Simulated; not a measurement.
**FeCo: response to strain**

Start from FeCo (space group Cmmm, No. 65; a = 2.782 Å, b = 3.978 Å, c = 3.943 Å; ferromagnetic; a cell from a computed database, its experimental status unchecked; relaxed with 0.1 eV smearing). Axes: x, y, z lie along a, b, c of the conventional cell.

Strains are applied to the cell and any free atomic positions relax.

Computed with PBEsol/PAW, scalar-relativistic without spin-orbit coupling.

Candidates:
(a) uniaxial strain ε_zz = +0.87 %
(b) tensor shear ε_xy = −1.51 %
(c) isotropic strain −1.85 %
(d) uniaxial strain ε_zz = +4.96 %

Notes on the quantities. energy relative to the base: free energy F.

**Question.** Order them by energy relative to the base, lowest first.

**Answer.** (a) uniaxial strain ε_zz = +0.87 % (+1.0 meV/atom), (b) tensor shear ε_xy = −1.51 % (+4.5 meV/atom), (c) isotropic strain −1.85 % (+24 meV/atom), (d) uniaxial strain ε_zz = +4.96 % (+29 meV/atom)

The magnetic state is the one reached from the starting moments; the real material's order can differ, and small cells can't hold many antiferromagnetic ones. Whether these cells are dynamically stable was not tested.
